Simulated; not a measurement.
**CdS, response to strain**

Start from CdS in the zinc blende structure (space group F-43m, No. 216).

```yaml
crystal:
  lattice:
    - [0.00000, 2.91212, 2.91212]
    - [2.91212, 0.00000, 2.91212]
    - [2.91212, 2.91212, 0.00000]
  atoms:
    - { symbol: Cd, position: [0.00000, 0.00000, 0.00000] }
    - { symbol: S, position: [0.25000, 0.25000, 0.25000] }
```

Cartesian axes are those of the cell as printed.

Strains are applied to the cell and any free atomic positions relax.

The values are results of DFT with PBEsol, PAW potentials and a 420 eV plane-wave cutoff, no spin-orbit coupling, not measurements.

Candidates:
(a) tensor shear ε_xy = +0.86 %
(b) tensor shear ε_xy = +2.00 %
(c) tensor shear ε_xy = +1.71 %

Notes on the quantities. energy relative to the base: free energy F.

Task: Order them by energy relative to the base, lowest first.

Result: (a) tensor shear ε_xy = +0.86 % (+0.6 meV/atom), (c) tensor shear ε_xy = +1.71 % (+2.4 meV/atom), (b) tensor shear ε_xy = +2.00 % (+3.2 meV/atom)

Whether these cells are dynamically stable was not tested.
